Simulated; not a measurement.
Starting geometry of a relaxation of a model of amorphous Al12As12S36, as a machine-learned potential (CHGNet) left it. It is a model cell: composition and starting density were chosen by hand, and all elements were melted together.

```yaml
crystal:
  lattice:
    - [11.70360, 0.00000, 0.00000]
    - [0.00000, 11.70360, 0.00000]
    - [0.00000, 0.00000, 11.70360]
  atoms:
    - { symbol: Al, position: [0.32714, 0.37855, 0.53201] }
    - { symbol: Al, position: [0.38676, 0.06425, 0.04878] }
    - { symbol: Al, position: [0.29427, 0.93539, 0.31651] }
    - { symbol: Al, position: [0.34175, 0.21705, 0.80711] }
    - { symbol: Al, position: [0.61564, 0.99076, 0.23505] }
    - { symbol: Al, position: [0.68984, 0.67506, 0.66741] }
    - { symbol: Al, position: [0.68489, 0.88478, 0.51927] }
    - { symbol: Al, position: [0.23295, 0.44259, 0.77136] }
    - { symbol: Al, position: [0.54413, 0.40179, 0.66270] }
    - { symbol: Al, position: [0.92725, 0.09003, 0.88298] }
    - { symbol: Al, position: [0.88629, 0.69157, 0.42181] }
    - { symbol: Al, position: [0.28912, 0.59969, 0.37866] }
    - { symbol: As, position: [0.99189, 0.46321, 0.95640] }
    - { symbol: As, position: [0.37724, 0.60514, 0.01363] }
    - { symbol: As, position: [0.15292, 0.18384, 0.26837] }
    - { symbol: As, position: [0.49637, 0.09897, 0.54697] }
    - { symbol: As, position: [0.50612, 0.72117, 0.26131] }
    - { symbol: As, position: [0.88647, 0.06193, 0.17316] }
    - { symbol: As, position: [0.90411, 0.37091, 0.74158] }
    - { symbol: As, position: [0.85398, 0.85573, 0.91764] }
    - { symbol: As, position: [0.46737, 0.37002, 0.98289] }
    - { symbol: As, position: [0.95300, 0.48145, 0.30909] }
    - { symbol: As, position: [0.04528, 0.63949, 0.18306] }
    - { symbol: As, position: [0.53700, 0.82495, 0.83800] }
    - { symbol: S, position: [0.24557, 0.41386, 0.36221] }
    - { symbol: S, position: [0.48304, 0.58972, 0.39745] }
    - { symbol: S, position: [0.71103, 0.85288, 0.33206] }
    - { symbol: S, position: [0.30232, 0.74956, 0.24191] }
    - { symbol: S, position: [0.67022, 0.68788, 0.86047] }
    - { symbol: S, position: [0.54614, 0.61055, 0.10005] }
    - { symbol: S, position: [0.22694, 0.11390, 0.44305] }
    - { symbol: S, position: [0.45601, 0.23417, 0.11702] }
    - { symbol: S, position: [0.46463, 0.02309, 0.35833] }
    - { symbol: S, position: [0.70908, 0.48862, 0.62551] }
    - { symbol: S, position: [0.21983, 0.27764, 0.66222] }
    - { symbol: S, position: [0.98857, 0.78989, 0.28738] }
    - { symbol: S, position: [0.02849, 0.92133, 0.88854] }
    - { symbol: S, position: [0.07601, 0.55076, 0.79761] }
    - { symbol: S, position: [0.92067, 0.63437, 0.03207] }
    - { symbol: S, position: [0.52731, 0.93467, 0.07464] }
    - { symbol: S, position: [0.98042, 0.13034, 0.33125] }
    - { symbol: S, position: [0.68399, 0.07408, 0.55747] }
    - { symbol: S, position: [0.38348, 0.51752, 0.66714] }
    - { symbol: S, position: [0.36741, 0.73385, 0.87482] }
    - { symbol: S, position: [0.94152, 0.18723, 0.71781] }
    - { symbol: S, position: [0.96237, 0.18784, 0.04633] }
    - { symbol: S, position: [0.78106, 0.55891, 0.32327] }
    - { symbol: S, position: [0.53930, 0.78993, 0.61279] }
    - { symbol: S, position: [0.15638, 0.66761, 0.50381] }
    - { symbol: S, position: [0.32105, 0.04331, 0.87087] }
    - { symbol: S, position: [0.75038, 0.01072, 0.87386] }
    - { symbol: S, position: [0.26848, 0.34739, 0.94051] }
    - { symbol: S, position: [0.50378, 0.29850, 0.49529] }
    - { symbol: S, position: [0.17954, 0.94560, 0.47306] }
    - { symbol: S, position: [0.53300, 0.26645, 0.80352] }
    - { symbol: S, position: [0.83817, 0.78284, 0.59201] }
    - { symbol: S, position: [0.22055, 0.02539, 0.15906] }
    - { symbol: S, position: [0.72284, 0.15120, 0.22082] }
    - { symbol: S, position: [0.81256, 0.39386, 0.90657] }
    - { symbol: S, position: [0.01672, 0.55732, 0.49823] }
```

The numbers are results of PBE-D3(BJ), scalar-relativistic without spin-orbit coupling (plane waves to 420 eV, PAW), not measurements. Sampling: one k-point at (1/4, 1/4, 1/4); Fermi-Dirac width 0.05 eV; no spin polarisation. The cell may change its volume and shape.

Neighbours within Al-Al 2.90 Å, Al-As 2.88 Å, Al-S 2.70 Å, As-As 2.80 Å, As-S 2.62 Å, S-S 2.39 Å count as bonded.

### Question
What does the relaxation do?

### Answer
The energy falls by 73 meV/atom in 42 steps, and the largest force component goes from 0.90 to 0.024 eV/Å. The run converged. The volume changes by -11.0 %, to 1427.0 Å³ (the energy change holds a step of up to some meV/atom where a fresh plane-wave basis is taken at the new cell). Stress components of up to 0.0 GPa stay. Mean coordination at one set of cut-offs (metal atoms count anions alone where O, N, F or Cl are present): Al 4.08 to 4.58, As 2.67 to 3.08, S 2.31 to 2.50.

### Question
How do the atoms move (Å, apart from the cell's own change and a common shift)?

### Answer

```tsv
atom	dx	dy	dz
S41	0.72	1.19	-1.34
Al8	-0.84	-1.16	0.09
S45	0.33	1.28	-0.40
S35	-0.06	-1.35	0.28
S37	-0.63	0.15	-1.15
S46	0.34	0.08	-1.25
As19	-0.02	1.23	0.21
Al10	-0.23	0.32	-1.04
Al1	-0.51	-0.97	-0.13
S43	-0.85	-0.66	-0.25
As15	1.05	0.16	-0.21
Al12	-0.04	-0.22	1.01
As14	0.07	-0.78	0.66
S55	-0.06	-0.29	-0.91
As13	-0.59	-0.31	0.68
As18	0.75	0.32	-0.46
S26	0.02	0.30	0.86
Al9	-0.48	0.29	-0.71
S50	0.30	-0.77	0.35
S58	0.61	0.20	-0.60
S44	0.19	-0.75	0.32
S30	0.06	-0.55	0.61
S42	0.31	0.67	-0.35
S32	0.62	-0.04	-0.48
S38	0.10	-0.39	0.67
S34	-0.38	0.30	0.52
S60	-0.60	0.35	-0.03
S49	-0.30	-0.04	0.62
S52	0.12	-0.66	-0.06
Al4	0.08	-0.65	0.03
S51	-0.39	0.45	-0.24
As20	-0.45	0.44	0.11
Al11	-0.29	0.48	-0.30
S28	0.15	-0.36	0.50
S39	-0.30	-0.22	0.49
S31	-0.59	0.14	-0.13
S48	-0.02	0.37	0.46
Al7	0.15	0.55	0.04
S25	-0.45	-0.04	0.34
S47	-0.17	-0.06	0.51
S56	0.11	0.48	-0.22
S36	0.29	0.06	-0.42
As16	0.22	0.29	0.33
S53	-0.24	0.04	-0.42
Al2	0.44	-0.21	0.02
As21	-0.01	0.17	-0.45
As22	-0.11	-0.11	0.45
S40	0.28	-0.30	0.22
S29	0.30	0.27	0.20
Al6	0.02	0.39	0.19
S27	0.25	0.29	0.15
S59	-0.39	0.13	0.03
Al3	0.25	-0.23	0.15
S57	0.27	-0.10	0.20
Al5	0.29	0.15	-0.11
As24	-0.10	0.09	0.27
As17	0.15	-0.16	0.16
S33	0.23	0.05	-0.03
As23	0.08	-0.15	-0.05
S54	-0.06	-0.15	0.03
```
